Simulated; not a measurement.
# How the band gap of CsGeI₃ (R3m, No. 160; start COD 4123710) moves with the method

No measured value is used here.

```
level (code)     value (eV)  cell (Å³/atom)
---------------  ----------  --------------
LDA           0.37           38.49
PBEsol        0.55           40.72
r²SCAN         [?]           44.69
```

Question: Some entries are withheld; supply them.

Answer: 
- r²SCAN, value (eV): 1.16

Computed values are for a static lattice. Spin–orbit coupling is included only where a level's name says +SOC; with heavier elements it mostly lowers gaps and can invert bands.  LDA, PBEsol, r²SCAN: the relaxation could not lower the start's symmetry, so the cell can be a saddle point above a distorted one. Each level is taken at its own relaxed cell. Cutoffs differ between the levels. The program's density-functional and Hartree–Fock values are scalar-relativistic unless marked +SOC, with PAW data made under PBE.
